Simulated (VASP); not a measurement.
**BaZrO3: shear stress against shear**

BaZrO3 (cubic perovskite, Pm-3m, 14.712 Å³/atom and stress up to 0.07 GPa in the relaxed cell, cube axes along x, y and z) under an engineering shear γ in the xy plane. PBEsol in VASP (plane waves, PAW), 600 eV, 8×8×8 Γ-centred mesh, Gaussian smearing 0.05 eV; ions are relaxed, or left where forces stay under 0.02 eV/Å, within the symmetry of each cell. Stress is positive for a compressed cell.

Here s stands for strain and y for shear stress.

| strain (%) | shear stress (GPa) |
|---|---|
| 0.00 | 0.00 |
| 0.50 | -0.44 |
| 1.00 | -0.87 |
| 1.50 | -1.31 |
| 3.00 | ? |

Question: Using a straight line, estimate the missing y at s = 3.00 from the other rows, showing the fit.

Answer: Means: s 0.75000, y -0.655. About the means, the sum of products is -1.0900 and the sum of squares of s is 1.2500; the slope is their ratio. Least squares gives y = -0.001 - 0.8720·s. Residuals (row less fit): 0.001, -0.003, 0.003, -0.001; standard error 0.003 (degrees of freedom: 2). The slope gives the elastic constant C44 = 87.2 ± 0.3 GPa (± standard error of the fit, which holds the terms cut off). At the withheld row, y = -0.001 - 0.8720 × 3.0 = -2.617 GPa. The calculation gives -2.62 GPa, which the fit meets to the printed digits. The row lies outside the fitted rows, so this is an extrapolation. The scatter of the fitted rows lies at the last printed digit.

The primitive cell can neither tilt nor turn polar against its symmetry, as such crystals can under strain. Rows are the converged runs of the series near zero and its far end, less any whose ions stayed unrelaxed beside relaxed ones; series whose fitted rows scatter by over a few per cent of the range, as at a crossing or softening among them, aren't shown in this form. Most that stay on the fit to the last digits aren't either.
